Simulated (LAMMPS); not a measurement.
LAMMPS 22 Jul 2025, classical MD, SNAP (Mo_Zuo_JPCA2020.snapcoeff): Mo, 1024 atoms.

task: MD, nve
potential: SNAP, Mo_Zuo_JPCA2020.snapcoeff Mo_Zuo_JPCA2020.snapparam
copies of the repeat unit: 8×8×8
shape (slab and sphere leave vacuum in the box): bulk
steps: 400
timestep: 1 fs
thermo: 50
newton: on (default)
atom_modify sort (bins of 2 Å where set): 1000 (default)
comm_style: brick (default)
box: 25.2 × 25.2 × 25.2 Å
start: generated bcc lattice, warmed in an untimed run

All runs start from one configuration, warmed at this fixed volume for 300 steps under a thermostat at 300 K. The run at a skin of 2 Å has a mean temperature of 311 K and a mean pressure of 6.7 GPa.

One run each, on a shared machine, so no times are given.

With neigh_modify every 1 delay 0 check yes, skins of 0.1, 0.3, 0.5, 1, 1.5, 2, 3 Å were run. Further schedules:
- skin 2 Å, every 1 delay 10 check yes
- skin 1 Å, every 20 delay 0 check no
- skin 0.3 Å, every 1 delay 10 check yes
- skin 1 Å, every 1 delay 10 check yes
- skin 0.3 Å, every 10 delay 0 check yes
- skin 1 Å, every 100 delay 0 check no
- skin 0.3 Å, every 100 delay 0 check no

A schedule rebuilds too seldom if it shows a dangerous build, rebuilds less often than the check at every step does at that skin, or fails.

Task: How often does the distance check rebuild the lists at each skin, and which schedules rebuild too seldom?

Result: With the check at every step the rebuilds are 51 at 0.1 Å, 17 at 0.3 Å, 10 at 0.5 Å, 0 at 1 Å, 0 at 1.5 Å, 0 at 2 Å, 0 at 3 Å. Too seldom: skin 0.3 Å, every 10 delay 0 check yes; skin 0.3 Å, every 100 delay 0 check no.

```
setting                                 rebuilds  dangerous builds  list entries an atom  change of the total energy (meV/atom)
--------------------------------------  --------  ----------------  --------------------  -------------------------------------
skin 0.1 Å, every 1 delay 0 check yes         51                 —                  26.0                            under 0.001
skin 0.3 Å, every 1 delay 0 check yes         17                 —                  26.0                            under 0.001
skin 0.5 Å, every 1 delay 0 check yes         10                 —                  27.0                            under 0.001
skin 1 Å, every 1 delay 0 check yes            0                 —                  57.9                            under 0.001
skin 1.5 Å, every 1 delay 0 check yes          0                 —                  58.0                            under 0.001
skin 2 Å, every 1 delay 0 check yes            0                 —                  64.0                            under 0.001
skin 3 Å, every 1 delay 0 check yes            0                 —                   113                            under 0.001
skin 2 Å, every 1 delay 10 check yes           0                 0                  64.0                            under 0.001
skin 1 Å, every 20 delay 0 check no           20       not counted                  57.9                            under 0.001
skin 0.3 Å, every 1 delay 10 check yes        17                 0                  26.0                            under 0.001
skin 1 Å, every 1 delay 10 check yes           0                 0                  57.9                            under 0.001
skin 0.3 Å, every 10 delay 0 check yes        13                 0                  26.0                            under 0.001
skin 1 Å, every 100 delay 0 check no           4       not counted                  57.9                            under 0.001
skin 0.3 Å, every 100 delay 0 check no         4       not counted                  26.0                            under 0.001
```

Where the energy changes as in the checked runs, the late rebuilds cost nothing that shows in this run. List entries are as LAMMPS prints them (Ave neighs/atom).
